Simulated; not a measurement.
H on the 1x1 (0001) surface of hexagonal WC (cut with top plane W), one in a 1x1 cell, energies for each (7.4 Å²). Energies are against ½ H2(g), without zero-point or thermal terms; each row is named by its start.

Host crystal: hexagonal WC, a metal or without a clear band gap (PBE).

Level of theory: PBE (plane waves to 420 eV, PAW).

### Question
Which site binds most strongly?
A. top W
B. over C at depth 1.4 Å
C. hollow W-W-W

### Answer
C, hollow W-W-W. Adsorption energies: hollow W-W-W -0.67 eV; over C at depth 1.4 Å -0.45 eV; top W 0.48 eV.
